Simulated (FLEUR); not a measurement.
# Short convergence ladders for V (Im-3m, 1 atom in the cell)

```yaml
crystal:
  lattice:
    - [-1.50743, 1.50743, 1.50743]
    - [1.50743, -1.50743, 1.50743]
    - [1.50743, 1.50743, -1.50743]
  atoms:
    - { symbol: V, position: [0.00000, 0.00000, 0.00000] }
```

Base method: PBE, all-electron FLAPW (FLEUR), scalar-relativistic valence in FLEUR.

Base settings: Kmax = 4.3 1/bohr; GmaxXC = 12.9 1/bohr; xcFunctional = pbe; jspins = 1; l_soc = F; mode = hist; fermiSmearingEnergy = 0.00367493 Htr; mesh (inpgen div1-3) = 11 11 11; inpgen gamma flag = false; Gmax = 12.9 1/bohr.

Core times come from one kind of shared machine, to one figure; runs under 30 s give none.

**The width of Fermi-Dirac smearing**

In this ladder: kpt_div = 18 18 18; kpt_gamma = true.

Narrow widths need finer meshes than wide ones, so the last steps can hold mesh noise.

Only quantities that move along the ladder and can be compared are tabulated; pressure and forces are left out, as mesh noise rules them at narrow widths.

| fermiSmearingEnergy | free energy less the last step's (meV/atom) | energy extrapolated to zero width less the last step's (meV/atom) |
|---|---|---|
| 0.0367493 Htr | -2227.34 | -127.94 |
| 0.0183747 Htr | -586.86 | -34.90 |
| 0.0110248 Htr | -224.51 | -21.60 |
| 0.00734986 Htr | -103.12 | -8.58 |
| 0.00367493 Htr | -22.17 | -0.68 |
| 0.00183747 Htr | 0.00 | 0.00 |

Widest fermiSmearingEnergy that holds the energy extrapolated to zero width within 2 meV/atom of the last step, with all finer ones: 0.00367493 Htr; the step before is off by 8.6 meV/atom.

Widest fermiSmearingEnergy that holds the free energy within 5 meV/atom: not settled: the last two steps still differ by 22 meV/atom, over half the tolerance, so the ladder does not show it.

The extrapolation to zero width removes most of the smearing's effect on the energy.

**The width of Gaussian smearing**

In this ladder: mode = gauss; kpt_div = 18 18 18; kpt_gamma = true.

Narrow widths need finer meshes than wide ones, so the last steps can hold mesh noise.

Only quantities that move along the ladder and can be compared are tabulated; pressure and forces are left out, as mesh noise rules them at narrow widths.

```tsv
fermiSmearingEnergy	total energy (no entropy term) less the last step's (meV/atom)
0.0367493 Htr	303.05
0.0183747 Htr	89.42
0.0110248 Htr	37.38
0.00734986 Htr	17.40
0.00367493 Htr	3.59
0.00183747 Htr	0.00
```

Widest fermiSmearingEnergy that holds the total energy (no entropy term) within 5 meV/atom: not settled: the last two steps still differ by 3.6 meV/atom, over half the tolerance, so the ladder does not show it.

**The mesh under tetrahedron occupations**

In this ladder: mode = tetra; fermiSmearingEnergy = 0.0001 Htr; kpt_gamma = true.

Only quantities that move along the ladder and can be compared are tabulated.

```csv
kpt_div,free energy less the last step's (meV/atom),core time / last (rough)
6 6 6,141.77,–
8 8 8,88.53,–
10 10 10,59.23,–
12 12 12,44.15,–
15 15 15,28.21,–
18 18 18,18.35,–
23 23 23,9.17,0.3
29 29 29,3.48,0.5
36 36 36,0.00,1
```

Coarsest kpt_div that holds the free energy within 5 meV/atom: not settled: the last two steps still differ by 3.5 meV/atom, over half the tolerance, so the ladder does not show it.

On the base run: the starting cell has typed, rounded lattice constants, without a prior relaxation at this level. Its lattice was rescaled by up to half a per cent. Spin polarisation is off. Values depend on the basis (sphere radii, cutoffs, local orbitals), which need not be converged.

Left out of this page: 4 runs of the series outside the window shown, repeating another row's setting, or not comparable.
